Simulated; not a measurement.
Base system: Os in the hcp (Mg type) structure (space group P6_3/mmc, No. 194; a = 2.755 Å, c = 4.344 Å). Axes: x lies along a and z along c of the hexagonal cell.

(Cell as relaxed with PBE.)

Levels (PAW, earlier PAW set): PBE (420 eV, no SOC); r2SCAN (500 eV, no spin-orbit coupling).

Each level relaxes its own structure.

| base | PBE | r2SCAN |
|---|---|---|
| volume per atom | 14.28 Å³ | 14.02 Å³ |
| lattice parameter a | 2.755 Å | 2.739 Å |
| band gap | zero | zero |

Perturbation: a free-standing slab of 3 layers (3 atoms, 1 a layer) is cut normal to the z axis, with 15 Å of vacuum and the in-plane cell held at bulk.

```json
[
 {"quantity": "shortest interatomic distance", "PBE": "2.630 Å", "r2SCAN": "___"},
 {"quantity": "excess energy per area of both faces (slab less bulk energy over the cell's area: twice a surface energy) (uncertain by up to 0.07 J/m²)", "PBE": "5.7 J/m²", "r2SCAN": "___"},
 {"quantity": "band gap", "PBE": "zero", "r2SCAN": "___"}
]
```

Task: Given the PBE results, estimate those of r2SCAN.

Result: 
- shortest interatomic distance, r2SCAN: 2.613 Å
- excess energy per area of both faces (slab less bulk energy over the cell's area: twice a surface energy) (uncertain by up to 0.07 J/m²), r2SCAN: 6.1 J/m²
- band gap, r2SCAN: zero

PBE's shortest interatomic distance lies 0.017 Å above r2SCAN's (0.6 %); PBE's excess energy per area of both faces lies 0.4 J/m² below r2SCAN's; the two agree on the band gap. Neither level is exact; r2SCAN is the comparison here, not a measurement.

The excess energy carries the mismatch between the slab's and the bulk's meshes. Whether these cells are dynamically stable was not tested. The final runs are not spin-polarised.
